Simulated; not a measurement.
Defect: interstitial H in silicon with all lengths changed by +1 %, charge state +1. These are PBE, PAW (plane waves to 420 eV) values and carry that method's errors.

64-site cell at the strained lattice (strain from the relaxed PBE one, atoms relaxed), a 2×2×2 k-point mesh shifted by half a step, smearing 0.01 eV, spin-restricted, no finite-size correction. No zero-point or tunnelling terms. The charge state is imposed; whether it is stable for some Fermi level was not computed. Sites that were not tried may lie lower.

Barriers: single points on a 3×3×3 k-point mesh shifted by half a step at the bands' geometries.

The step: a concerted move, in which H travels most. Atoms about the jump, Cartesian Å from the middle of the jump, before and after:

```tsv
atom	x0	y0	z0	x1	y1	z1
H1	0.00	-0.68	-0.68	0.00	0.68	0.68
Si2	-0.95	0.23	0.25	-0.95	-0.25	-0.23
Si3	0.91	-1.63	-1.61	0.69	-1.45	-1.44
Si4	0.69	1.44	1.45	0.91	1.61	1.63
Si5	2.12	-2.83	0.03	2.05	-2.78	0.01
Si6	2.05	-0.01	2.78	2.12	-0.03	2.83
Si7	2.12	0.02	-2.82	2.05	0.00	-2.76
Si8	2.05	2.76	0.00	2.12	2.82	-0.02
Si9	3.44	-1.38	1.39	3.44	-1.39	1.38
Si10	3.44	1.37	-1.37	3.44	1.37	-1.37
Si11	-2.15	-1.41	1.45	-2.15	-1.45	1.41
Si12	-2.15	1.44	-1.40	-2.15	1.40	-1.44
```

**Question.** Give the saddle-point geometry and the barrier.

**Answer.** 
```json
[
 {"atom": "H1", "x": "0.71", "y": "0.00", "z": "0.01"},
 {"atom": "Si2", "x": "-0.87", "y": "0.00", "z": "0.01"},
 {"atom": "Si3", "x": "0.70", "y": "-1.43", "z": "-1.43"},
 {"atom": "Si4", "x": "0.70", "y": "1.43", "z": "1.44"},
 {"atom": "Si5", "x": "2.06", "y": "-2.78", "z": "0.02"},
 {"atom": "Si6", "x": "2.06", "y": "-0.01", "z": "2.78"},
 {"atom": "Si7", "x": "2.06", "y": "0.01", "z": "-2.77"},
 {"atom": "Si8", "x": "2.06", "y": "2.78", "z": "-0.01"},
 {"atom": "Si9", "x": "3.43", "y": "-1.38", "z": "1.39"},
 {"atom": "Si10", "x": "3.43", "y": "1.38", "z": "-1.38"},
 {"atom": "Si11", "x": "-2.11", "y": "-1.44", "z": "1.45"},
 {"atom": "Si12", "x": "-2.11", "y": "1.44", "z": "-1.44"}
]
```
It lies 0.51 eV above the start and 0.51 eV above the end. The saddle point's order was not checked, and it lies on a symmetry element of the cell, where a band can be held.
